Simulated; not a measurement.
# A self-consistent single point of Sr3Cr (Pm-3m, 4 atoms in the cell) with the unnamed code

Computed with PBEsol, PAW files made with PBE (plane waves; the unnamed code).

Input:

Unnamed-code input:
```yaml
crystal:
  lattice:
    - [5.54514100, 0.00000000, 0.00000000]
    - [0.00000000, 5.54514100, 0.00000000]
    - [0.00000000, 0.00000000, 5.54514100]
  atoms:
    - { symbol: Sr, position: [0.00000000, 0.50000000, 0.50000000] }
    - { symbol: Sr, position: [0.50000000, 0.00000000, 0.50000000] }
    - { symbol: Sr, position: [0.50000000, 0.50000000, 0.00000000] }
    - { symbol: Cr, position: [0.00000000, 0.00000000, 0.00000000], spin: 3.0 }
kpoints:
  mp_grid: { grid: [5, 5, 5] }
hamiltonian:
  xc: pbesol
  pseudopotentials: { paw: { folder: ./paw }, kind: paw }
magnetization:
  spin_polarized: true
scf:
  occupations: { method: gaussian, width: 0.272 }
output:
  forces: true
  eigenvalues: true
  stress: true
```

Log, with long lists cut:

```
WARN basis.ecutwfc = 420 eV, the default
WARN dft: RAYON_NUM_THREADS=1 ignored (pool sized by the plan → 1); use --threads N
Pseudopotentials: kind: paw
Pseudopotential: Sr, paw, valence charge 10
Pseudopotential: Cr, paw, valence charge 14
Crystal: 4 atoms, lattice volume = 170.505 Å³
Basis set: ecut = 420 eV, 3287 PW (Γ), exchange–correlation on 80×80×80 points (8 copies of the dense FFT grid, shifted against one another)
Bands: 29, of which v1, the nominal top of the filled ones, is band 22 counted from 1 (21 counted from 0)
Symmetry: 48 space group operations
Space group: Pm-3m (ITA 221), of the structure as read, at distance tolerance 5.5e-5 Å
Magnetic group: BNS 221.92 (UNI 1594), of the structure as read, at distance tolerance 5.5e-5 Å
k-points: 10 of 125
PAW frozen core: Sr, regenerated for the run's functional, and the local potential with it
PAW frozen core: Cr, regenerated for the run's functional, and the local potential with it
Initial density: superposition of atomic densities (chi_scale 0.1, normalization cell, long waves kept (reshape's long-wave potential 0.00 eV rms))
Starting moments: Σ|m| = 3 μB on 1 of 4 sites
Initial wavefunctions: pseudopotential atomic-orbital guess
Eigensolver: davidson
Functional: x = pbesol(κ = 0.804, μ = 0.12345679012345678), c = pbesol(β = 0.046)
SCF iter   1: F=—  HF=-13811.375534 eV  |F-HF|=—  |Δ(HF+E_count)|=         —  Δρ=9.93e-2 (↑9.93e-2 ↓4.58e-2)  dr2=6.51e1  dr2_m=1.14e0  M=3.748 μB ∫|m|=3.748 μB  β_m=0.30  ethr=3.10e-3  ⟨swp⟩=10.6  Hψ=3343  notcnv=0
Mixer restart at iter 1: flushing history
all-band conjugate gradients solve this SCF's bands
preconditioner: auto → Kerker (q_TF=auto, 2.177 Å⁻¹)
spin=Collinear: Kerker preconditioning applied to the charge; magnetization (m = ρ↑ − ρ↓) channel mixes plain (no charge-response kernel on spin).
SCF iter   2: F=—  HF=-13823.900140 eV  |F-HF|=—  |Δ(HF+E_count)|=    1.25e1  Δρ=7.38e-2 (↑7.38e-2 ↓3.51e-2)  dr2=2.20e0  dr2_m=4.39e0  M=5.030 μB ∫|m|=5.035 μB  β_m=0.26  ethr=3.10e-3  ⟨swp⟩=6.2  Hψ=2610  notcnv=1  defer=3
SCF iter   3: F=—  HF=-13823.609294 eV  |F-HF|=—  |Δ(HF+E_count)|=   2.91e-1  Δρ=4.41e-2 (↑4.41e-2 ↓2.82e-2)  dr2=5.61e-1  dr2_m=1.95e0  M=4.967 μB ∫|m|=4.971 μB  β_m=0.19  ethr=3.10e-3  ⟨swp⟩=3.2  Hψ=1342  notcnv=0  defer=8
SCF iter   4: F=—  HF=-13823.659699 eV  |F-HF|=—  |Δ(HF+E_count)|=   5.04e-2  Δρ=2.67e-2 (↑2.67e-2 ↓2.15e-2)  dr2=2.86e-1  dr2_m=8.66e-1  M=4.938 μB ∫|m|=4.947 μB  β_m=0.55  ethr=1.28e-3  ⟨swp⟩=3.2  Hψ=895  notcnv=0  defer=13
SCF iter   5: F=—  HF=-13823.521987 eV  |F-HF|=—  |Δ(HF+E_count)|=   1.38e-1  Δρ=8.25e-3 (↑8.25e-3 ↓1.84e-3)  dr2=3.33e-1  dr2_m=1.65e-2  M=4.978 μB ∫|m|=5.032 μB  β_m=0.78  ethr=6.50e-4  ⟨swp⟩=3.6  Hψ=1594  notcnv=0  defer=10
SCF iter   6: F=—  HF=-13823.571451 eV  |F-HF|=—  |Δ(HF+E_count)|=   4.95e-2  Δρ=6.44e-3 (↑6.44e-3 ↓3.81e-4)  dr2=1.49e-1  dr2_m=1.55e-2  M=4.993 μB ∫|m|=5.060 μB  β_m=0.89  ethr=6.50e-4  ⟨swp⟩=1.7  Hψ=671  notcnv=0  defer=9
SCF iter   7: F=—  HF=-13823.589476 eV  |F-HF|=—  |Δ(HF+E_count)|=   1.80e-2  Δρ=3.46e-3 (↑3.46e-3 ↓2.03e-4)  dr2=4.42e-2  dr2_m=4.65e-3  M=5.000 μB ∫|m|=5.073 μB  β_m=0.80  ethr=3.38e-4  ⟨swp⟩=1.7  Hψ=638  notcnv=0  defer=10
SCF iter   8: F=—  HF=-13823.592929 eV  |F-HF|=—  |Δ(HF+E_count)|=   3.45e-3  Δρ=1.41e-3 (↑1.41e-3 ↓1.03e-4)  dr2=7.73e-3  dr2_m=7.30e-4  M=5.003 μB ∫|m|=5.079 μB  β_m=0.79  ethr=1.00e-4  ⟨swp⟩=1.8  Hψ=761  notcnv=0  defer=10
SCF iter   9: F=—  HF=-13823.594233 eV  |F-HF|=—  |Δ(HF+E_count)|=   1.30e-3  Δρ=3.98e-4 (↑3.98e-4 ↓3.05e-5)  dr2=5.32e-4  dr2_m=5.81e-5  M=5.006 μB ∫|m|=5.084 μB  β_m=0.89  ethr=1.76e-5  ⟨swp⟩=2.0  Hψ=717  notcnv=0  defer=10
SCF iter  10: F=—  HF=-13823.594391 eV  |F-HF|=—  |Δ(HF+E_count)|=   1.57e-4  Δρ=3.49e-5 (↑3.49e-5 ↓6.98e-6)  dr2=5.79e-6  dr2_m=4.28e-7  M=5.007 μB ∫|m|=5.085 μB  β_m=0.95  ethr=1.21e-6  ⟨swp⟩=2.2  Hψ=749  notcnv=0  defer=10
SCF iter  11: F=—  HF=-13823.594394 eV  |F-HF|=—  |Δ(HF+E_count)|=   3.20e-6  Δρ=2.30e-5 (↑2.30e-5 ↓3.04e-6)  dr2=1.17e-6  dr2_m=2.32e-7  M=5.007 μB ∫|m|=5.086 μB  β_m=0.95  ethr=1.32e-8  ⟨swp⟩=3.0  Hψ=839  notcnv=0  defer=10
SCF iter  12: F=—  HF=-13823.594394 eV  |F-HF|=—  |Δ(HF+E_count)|=   1.77e-7  Δρ=1.33e-6 (↑8.75e-7 ↓1.33e-6)  dr2=7.15e-9  dr2_m=9.88e-10  M=5.008 μB ∫|m|=5.086 μB  β_m=0.98  ethr=2.65e-9  ⟨swp⟩=2.0  Hψ=707  notcnv=0  defer=10
SCF iter  13: F=-13823.594394 eV  HF=-13823.594394 eV  |F-HF|=9.82e-11  |Δ(HF+E_count)|=   5.45e-9  Δρ=5.16e-7 (↑5.16e-7 ↓3.41e-7)  dr2=6.49e-10  dr2_m=1.39e-10  M=5.008 μB ∫|m|=5.086 μB  ethr=1.63e-11  ⟨swp⟩=8.8  Hψ=3380  notcnv=0
SCF 1 converged in 13 iterations: F = -13823.594394 eV  dr2 = 6.49e-10
SCF converged after 13 iterations
Magnetization: 5.0076 μB (24.5038 up, 19.4962 down)
Absolute magnetization: 5.0835 μB (∫|ρ↑−ρ↓|, with the PAW one-centre terms)
Spin contamination: 0.2315 ħ² per cell (⟨S²⟩ above its minimum at these occupations)
Per-site moments (μB) at R_I (Å): [(0.01771301557531664, 1.6174153065409158), (0.017713015575316206, 1.6174153065409158), (0.01771301557531749, 1.6174153065409158), (4.602765539542656, 1.6174153065409158)]
Free energy (F): -13823.594394 eV
Harris-Foulkes:  -13823.594394 eV  (|F-HF|=9.82e-11)
Internal energy: -13823.429191 eV  (E = F + TS)
E sigma→0 (E₀):  -13823.511793 eV
Entropy (-TS):   -0.165203 eV (-41.301 meV/atom)
Fermi energy:    6.024819 eV
--- Per-component energies (eV) ---
  E_band       = -685.743857
  E_kinetic    = 987.973100
  E_local      = -4397.005472  (includes V_loc(G=0)·N_el)
  E_nonlocal   = 759.580545
  E_hartree    = 1487.359848
  E_xc         = -625.968846
  E_vxc        = -599.420564  (∫ρ·V_xc dr)
  E_paw        = -9119.551611  (= ΣΔE_a)
  E_vpaw       = -411.592319  (= ΣTr[D̂ρ^β])
  E_aug_tail   = 0.000838  (compensation charges beyond the density's cutoff)
  E_ewald      = -2916.380638
  E_core_change = 0.563044  (= ΣΔE_core)
  E_smearing   = -0.165203  (= −TS)
  E_closure    = 0.000000  (closes the sum)
  Σ components = -13823.594394   (vs F -13823.594394, Δ=0.00e0)
--- Forces (eV/Å), atoms counted from 1 ---
  atom   1  Sr     0.00000000     0.00000000    -0.00000000
   [... zero for the other atoms too ...]
  max |Σ_I F_I| component: 7.56e-30 eV/Å
--- Stress (GPa, compression-positive) ---
       -0.982327       0.000000       0.000000
        0.000000      -0.982327       0.000000
        0.000000       0.000000      -0.982327
  P = ⅓ Tr σ = -0.9823 GPa (-9.823 kbar)
  The stress holds the Pulay correction. Without it, at fixed plane waves, as pw.x and ABINIT print it: P = -0.9869 GPa
--- Band table (eV; the first three rows and the last of 20) ---
  k-point 0 ↑: bands = ["-66.2467", "-37.7435", "-37.7435", "-37.7435", "-30.1460", "-30.1020", "-30.1020", "-12.3094", "-12.3094", "-12.3094", "-12.1024", "-12.1024", "-12.1024", "-12.0059", "-12.0059", "-12.0059", "1.7918", "4.4667", "4.4667", [...]
  k-point 1 ↑: bands = ["-66.2467", "-37.7435", "-37.7435", "-37.7435", "-30.1423", "-30.1057", "-30.1020", "-12.2934", "-12.2934", "-12.2837", "-12.1083", "-12.1083", "-12.1045", "-12.0385", "-12.0169", "-12.0169", "2.0368", "4.4241", "4.5399", [...]
  k-point 2 ↑: bands = ["-66.2467", "-37.7435", "-37.7435", "-37.7435", "-30.1337", "-30.1142", "-30.1019", "-12.2608", "-12.2608", "-12.2134", "-12.1257", "-12.1257", "-12.1199", "-12.1079", "-12.0335", "-12.0335", "2.7004", "3.8078", "4.6561", [...]
  k-point 9 ↓: bands = ["-62.2377", "-33.7734", "-33.7734", "-33.7734", "-30.1130", "-30.1088", "-30.1088", "-12.4095", "-12.2490", "-12.2464", "-12.2464", "-12.0452", "-12.0452", "-12.0037", "-12.0033", "-12.0033", "4.5391", "4.9849", "5.3367", [...]
```

The run converged in 13 iterations.

The starting cell comes from a database of computed structures (which also holds hypothetical and non-ambient phases and stackings), without a prior relaxation at this level. Its lattice was rescaled by a random factor within 2.5 % of one. With one magnetic atom in the cell only a parallel order is possible. The unnamed code's pressure includes its estimate of the finite-basis (Pulay) stress.
